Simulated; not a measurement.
**PBE against PBEsol: CuI, pressure 0.9 GPa**

The parent structure is CuI in the zinc blende structure (space group F-43m, No. 216; a = 6.0793 Å).

(Cell as relaxed with PBE.)

Levels (PAW): PBE (420 eV, no SOC); PBEsol (420 eV, no spin-orbit coupling).

Each level relaxes its own structure.

| base | PBE | PBEsol |
|---|---|---|
| volume per atom | 28.09 Å³ | 26.19 Å³ |
| lattice parameter a | 11.488 bohr | 11.224 bohr |
| band gap | 1.10 eV | 1.17 eV |

Now apply this change: cell and atoms relaxed at a pressure of 0.9 GPa.

| quantity | PBE | PBEsol |
|---|---|---|
| band gap | 1.16 eV | 1.22 eV |
| lattice parameter a | 11.404 bohr | 11.159 bohr |
| gap character | direct at Γ | direct at Γ |

PBE's band gap lies 0.06 eV below PBEsol's; PBE's lattice parameter a lies 0.245 bohr above PBEsol's (2.2 %); the two agree on the gap character. Neither level is exact; PBEsol is the comparison here, not a measurement.

With I present, leaving out spin-orbit coupling can change the band edges. Load acts through the strain it causes; cell and atoms are relaxed under it. No phonon test of stability was made. The final runs are not spin-polarised.
